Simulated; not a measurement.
**KF: response to strain**

Take KF in the rock salt structure (space group Fm-3m, No. 225; a = 5.4207 Å) as the base. Axes: x, y, z lie along the cube axes.

Strains are applied to the cell and any free atomic positions relax; under biaxial strain the out-of-plane vector relaxes too.

Method: PBE/PAW, no spin-orbit coupling.

Candidates:
(a) biaxial strain −0.50 %, plane normal [001], relaxed out of plane
(b) biaxial strain +1.00 %, plane normal [001], relaxed out of plane
(c) biaxial strain +2.00 %, plane normal [001], relaxed out of plane
(d) biaxial strain −1.50 %, plane normal [001], relaxed out of plane
(e) biaxial strain +0.50 %, plane normal [001], relaxed out of plane

For the base:

The band gap comes out as 5.96 eV.

**Question.** Order them by band gap, highest first.

**Answer.** (d) biaxial strain −1.50 %, plane normal [001], relaxed out of plane (6.06 eV), (a) biaxial strain −0.50 %, plane normal [001], relaxed out of plane (6.00 eV), (e) biaxial strain +0.50 %, plane normal [001], relaxed out of plane (5.92 eV), (b) biaxial strain +1.00 %, plane normal [001], relaxed out of plane (5.87 eV), (c) biaxial strain +2.00 %, plane normal [001], relaxed out of plane (5.79 eV)

Whether these cells are dynamically stable was not tested.
